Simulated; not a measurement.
A 143-atom cell of C vacancy in 6H silicon carbide, charge +1, off equilibrium (a step of a relaxation). All values below come from PBE, PAW (plane waves to 420 eV). Γ-point k-points, spin-polarised from a moment of 1 μB. The relaxation began from the geometry relaxed at the charge before, with small random moves.

```
143
Lattice="9.285 0.000 0.000 0.000 10.721 0.000 0.000 0.000 15.186" Properties=species:S:1:pos:R:3 pbc="T T T"
Si     0.000    -0.007     7.596
Si    -0.031    -0.006    15.070
Si    -0.029     1.876     2.563
Si     0.003     1.779    12.629
Si    -0.001     3.586     5.073
Si    -0.001     3.575    10.123
Si     1.594     0.889     5.077
Si     1.548     0.893    10.122
Si     1.552     2.681     7.601
Si     1.565     2.718    15.188
Si     1.548     4.474     2.539
Si     1.554     4.461    12.647
C      0.004     0.002     9.499
C     -0.021     1.756     4.402
C      0.019     1.766    14.591
C     -0.002     3.571     6.955
C      0.005     3.569    12.031
C      1.549     0.893     6.952
C      1.548     0.897    12.023
C      1.523     2.649     1.911
C      1.552     2.674     9.497
C      1.546     4.461     4.427
C      1.549     4.464    14.556
Si    -0.004     5.357     7.596
Si    -0.003     5.357    15.181
Si    -0.008     7.100     2.551
Si     0.006     7.138    12.648
Si    -0.005     8.928     5.039
Si     0.003     8.936    10.118
Si     1.547     6.252     5.066
Si     1.549     6.246    10.126
Si     1.551     8.032     7.598
Si     1.554     8.059    15.182
Si     1.661     9.752     2.583
Si     1.545     9.830    12.632
C      0.004     5.357     1.897
C      0.003     5.361     9.497
C      0.006     7.143     4.433
C      0.002     7.139    14.547
C      0.006     8.932     6.955
C     -0.003     8.928    12.024
C      1.548     6.255     6.963
C      1.548     6.255    12.019
C      1.530     8.009     1.898
C      1.548     8.038     9.491
C      1.556     9.822     4.452
C      1.524     9.845    14.576
Si     3.094    -0.004     7.597
Si     3.094    -0.026    15.177
Si     3.114     1.760     2.555
Si     3.103     1.787    12.640
Si     3.101     3.576     5.075
Si     3.092     3.573    10.122
Si     4.642     0.899     5.069
Si     4.646     0.889    10.118
Si     4.648     2.683     7.599
Si     4.643     2.687    15.185
Si     4.639     4.468     2.537
Si     4.640     4.464    12.650
C      3.097     0.045     1.902
C      3.099     0.002     9.499
C      3.095     1.789     4.435
C      3.100     1.785    14.555
C      3.093     3.569     6.962
C      3.093     3.570    12.025
C      4.647     0.888     6.960
C      4.643     0.893    12.027
C      4.647     2.678     1.903
C      4.639     2.676     9.498
C      4.640     4.464     4.429
C      4.644     4.462    14.549
Si     3.092     5.359     7.599
Si     3.093     5.359    15.182
Si     3.104     7.134     2.543
Si     3.101     7.142    12.650
Si     3.105     8.918     5.070
Si     3.090     8.932    10.119
Si     4.645     6.247     5.065
Si     4.646     6.251    10.128
Si     4.644     8.044     7.594
Si     4.642     8.039    15.174
Si     4.643     9.809     2.550
Si     4.648     9.830    12.650
C      3.087     5.356     1.898
C      3.093     5.359     9.493
C      3.093     7.141     4.427
C      3.094     7.151    14.549
C      3.088     8.932     6.955
C      3.092     8.931    12.031
C      4.644     6.259     6.957
C      4.642     6.252    12.027
C      4.645     8.034     1.897
C      4.648     8.039     9.496
C      4.645     9.833     4.425
C      4.649     9.827    14.550
Si     6.192    -0.005     7.595
Si     6.202     0.011    15.143
Si     6.168     1.829     2.548
Si     6.186     1.794    12.641
Si     6.183     3.574     5.069
Si     6.186     3.576    10.122
Si     7.762     0.899     5.066
Si     7.742     0.889    10.118
Si     7.740     2.680     7.592
Si     7.707     2.655    15.181
Si     7.740     4.474     2.539
Si     7.741     4.465    12.644
C      6.195    -0.021     1.879
C      6.188    -0.006     9.495
C      6.193     1.791     4.433
C      6.191     1.790    14.546
C      6.187     3.574     6.956
C      6.194     3.573    12.018
C      7.735     0.895     6.960
C      7.733     0.890    12.025
C      7.707     2.657     1.917
C      7.734     2.679     9.495
C      7.742     4.463     4.433
C      7.735     4.466    14.547
Si     6.187     5.361     7.593
Si     6.188     5.353    15.179
Si     6.182     7.142     2.546
Si     6.188     7.146    12.648
Si     6.177     8.927     5.070
Si     6.188     8.936    10.120
Si     7.734     6.251     5.074
Si     7.738     6.248    10.117
Si     7.742     8.038     7.600
Si     7.766     8.033    15.151
Si     7.680     9.797     2.568
Si     7.739     9.829    12.633
C      6.197     5.362     1.902
C      6.188     5.363     9.496
C      6.194     7.143     4.425
C      6.194     7.142    14.553
C      6.200     8.938     6.956
C      6.190     8.928    12.029
C      7.742     6.248     6.961
C      7.736     6.256    12.024
C      7.780     8.067     1.906
C      7.734     8.039     9.500
C      7.720     9.850     4.425
C      7.701     9.815    14.574
```

### Question
Which atoms (counted from 1) feel the largest forces, and how much energy is released by the end of this relaxation?

### Answer

```json
[
 {"atom": "Si50", "Fx": "-0.52", "Fy": "1.28", "Fz": "-0.09", "size (eV/Å)": "1.38"},
 {"atom": "C15", "Fx": "-0.49", "Fy": "1.03", "Fz": "-0.76", "size (eV/Å)": "1.37"},
 {"atom": "C60", "Fx": "-0.20", "Fy": "-1.33", "Fz": "-0.24", "size (eV/Å)": "1.36"},
 {"atom": "C14", "Fx": "1.02", "Fy": "0.38", "Fz": "0.69", "size (eV/Å)": "1.29"}
]
```
Relaxation lowers the energy by 0.54 eV.
